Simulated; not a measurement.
# ZnSnP2, pressure series

The reference is ZnSnP2 in the chalcopyrite structure (space group I-42d, No. 122; a = 5.7023 Å, c = 11.4355 Å).

Cell and atoms are relaxed at each pressure.

Computed with PBE, without spin-orbit coupling.

```json
[
 {"pressure (GPa)": "0", "volume per atom (Å³/atom)": "23.240"},
 {"pressure (GPa)": "0.9", "volume per atom (Å³/atom)": "?"},
 {"pressure (GPa)": "2.1", "volume per atom (Å³/atom)": "22.549"},
 {"pressure (GPa)": "4.5", "volume per atom (Å³/atom)": "21.879"},
 {"pressure (GPa)": "9", "volume per atom (Å³/atom)": "20.857"},
 {"pressure (GPa)": "15", "volume per atom (Å³/atom)": "19.800"}
]
```

Task: Fit the third-order Birch–Murnaghan form P(V) = (3B₀/2)[(V₀/V)^(7/3) − (V₀/V)^(5/3)]·[1 + (3/4)(B₀′ − 4)((V₀/V)^(2/3) − 1)] (squares taken in P) to the rows shown and predict the withheld row.

Result: Least squares on the printed values gives V₀ = 23.239 Å³/atom, B₀ = 65.1 GPa, B₀′ = 4.5; this predicts 22.930 Å³/atom, and the run gives 22.933 Å³/atom, 0.003 higher.

Load acts through the strain it causes; cell and atoms are relaxed under it. No phonon test of stability was made. No other phases were tried under pressure.
